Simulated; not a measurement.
Troubleshooting the program: a failed run on TaS2 (P6_3/mmc, 6 atoms in the cell). The aim is a self-consistent single point with DFT, LDA (PW92), plane waves, default PAW files made with PBE.

Cell that was meant: a = 3.3385 Å, b = 3.3385 Å, c = 12.5511 Å, α = 90.00°, β = 90.00°, γ = 120.00°.

Part of the input:

```yaml
  occupations:
    method: methfessel_paxton
    width: 0.0037 Ry
  max_iter: 3
output:
  forces: true
  eigenvalues: true
```

Log, with long lists cut:

```
SCF iter   1: F=—  HF=-22849.963880 eV  |F-HF|=—  |Δ(HF+E_count)|=         —  Δρ=7.80e-3  dr2=1.29e-1  ethr=1.77e-3  ⟨swp⟩=5.7  Hψ=6295  notcnv=0
all-band conjugate gradients solve this SCF's bands
preconditioner: auto → LDOS
SCF iter   2: F=—  HF=-22849.949820 eV  |F-HF|=—  |Δ(HF+E_count)|=   1.41e-2  S|Δr|=    0.00e0  Δρ=3.34e-3  dr2=1.80e-2  ethr=2.57e-4  ⟨swp⟩=5.8  Hψ=3856  notcnv=0
SCF iter   3: F=—  HF=-22849.948202 eV  |F-HF|=—  |Δ(HF+E_count)|=   1.62e-3  S|Δr|=    0.00e0  Δρ=1.84e-3  dr2=1.19e-2  ethr=3.59e-5  ⟨swp⟩=5.3  Hψ=3687  notcnv=0
Error: did not converge after 3 iterations: dr2 = 1.19e-2 (threshold 1.00e-7), under the density mixer `msr1`, which `scf.mixing.algorithm: auto` chose by the deck's other keys (type `scf.mixing.algorithm: msr1` to keep it); raise `scf.max_iter`, which need not help a stalled SCF, or adjust the mixing (`scf.mixing`) or, under a smearing, its width (`scf.occupations.width`, in either direction: another width is another result); this SCF holds its density and magnetisation to the symmetry operations that it keeps, and cannot end on a state that breaks one of them: if the state sought breaks one, re-run with `crystal.symmetry.detect: false`, without `crystal.symmetry.time_reversal: [...]
```

Find the mistake and give the fix.

The fault is an iteration limit that is too low. The loop is cut before its threshold is met, so whatever is printed at the end is not self-consistent. To fix it, raise the limit, or leave it to the default. The run ended unconverged after 3 iterations.

An input that runs soundly differs in these lines (not the only fix; some lines may just follow from the change or write a value another way):
```diff
-  max_iter: 3
```

With that input, the run converged in 8 iterations: free energy E − TS (on the zero of these files) -22849.9458 eV; Fermi level (on the code's own zero) 8.71 eV; pressure -5.43 GPa; largest force (vector length) 0.281 eV/Å (DFT, LDA (PW92), plane waves, default PAW files made with PBE).

On the sound input: the starting cell comes from a database of computed structures (which also holds hypothetical and non-ambient phases and stackings), without a prior relaxation at this level. Spin-orbit coupling is off. Spin polarisation is off. With a pressure of about -5 GPa the cell is away from its equilibrium volume at this level. The program's pressure includes its estimate of the finite-basis (Pulay) stress.

Keys are those of the program.
